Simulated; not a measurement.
Partial pair distribution functions of a relaxed model of amorphous C$_{120}$B$_{12}$, broadened by 0.06 Å; density 2.41 g/cm³. Computed with PBE-D3(BJ), scalar-relativistic without spin-orbit coupling (plane waves to 420 eV, PAW).

It comes from a melt-quench run on a machine-learned potential (CHGNet), relaxed afterwards by DFT. The hot cell started wider than the set density and was brought back towards it in steps. It is the lowest in DFT energy of 4 quenches. It is a model cell: composition and starting density were chosen by hand, and all elements were melted together. The geometry includes D3(BJ) dispersion. A short ab initio anneal came between quench and relaxation. Its density started from a set value of 2.48 and ended at 2.41 g/cm³. The quench (nominally 790 K/ps over its main leg) was far faster than any real one, so the model tends to hold more defects than a real film. One small periodic cell is one sample of the glass; other quenches scatter about these values. Volume and shape were free in the relaxation. On a 2×2×2 Γ-centred mesh force components of up to 0.19 eV/Å stay, since the relaxation ran on one k-point at (1/4, 1/4, 1/4).

| r (Å) | g C-C | g C-B | g B-B |
|---|---|---|---|
| 1.15 | 0.00 | 0.00 | 0.00 |
| 1.25 | 0.22 | 0.00 | 0.00 |
| 1.35 | 2.21 | 0.04 | 0.00 |
| 1.45 | 4.17 | 1.23 | 0.00 |
| 1.55 | 2.49 | 3.88 | 0.00 |
| 1.65 | 0.51 | 2.85 | 0.00 |
| 1.75 | 0.10 | 1.37 | 0.00 |
| 1.85 | 0.03 | 0.34 | 0.00 |
| 1.95 | 0.00 | 0.04 | 0.15 |
| 2.05 | 0.00 | 0.20 | 2.42 |
| 2.15 | 0.06 | 0.42 | 3.41 |
| 2.25 | 0.40 | 0.41 | 1.65 |
| 2.35 | 1.25 | 0.71 | 0.33 |
| 2.45 | 1.92 | 1.25 | 2.22 |
| 2.55 | 1.88 | 1.54 | 3.58 |
| 2.65 | 1.36 | 1.71 | 2.55 |
| 2.75 | 0.88 | 1.15 | 0.57 |
| 2.85 | 0.84 | 0.84 | 0.11 |
| 2.95 | 0.86 | 1.03 | 0.83 |
| 3.05 | 0.84 | 1.10 | 0.73 |
| 3.15 | 0.78 | 0.97 | 0.92 |
| 3.25 | 0.75 | 1.10 | 1.47 |
| 3.35 | 0.82 | 1.03 | 1.42 |
| 3.45 | 0.86 | 0.77 | 0.80 |
| 3.55 | 1.04 | 0.79 | 1.46 |
| 3.65 | 1.18 | 1.16 | 0.90 |
| 3.75 | 1.28 | 1.18 | 0.95 |
| 3.85 | 1.22 | 0.99 | 0.74 |
| 3.95 | 1.08 | 1.00 | 0.95 |
| 4.05 | 0.95 | 1.00 | 1.71 |
| 4.15 | 0.85 | 0.94 | 1.32 |
| 4.25 | 0.99 | 0.86 | 1.32 |
| 4.35 | 1.01 | 0.95 | 0.78 |
| 4.45 | 1.05 | 0.83 | 0.57 |
| 4.55 | 0.97 | 0.80 | 1.48 |
| 4.65 | 0.97 | 0.97 | 1.45 |
| 4.75 | 1.11 | 1.16 | 1.72 |
| 4.85 | 1.14 | 1.12 | 1.41 |
| 4.95 | 1.00 | 1.12 | 0.81 |
| 5.05 | 1.02 | 1.16 | 0.50 |

Within 1.83 Å each C has 2.92 C neighbours on average.
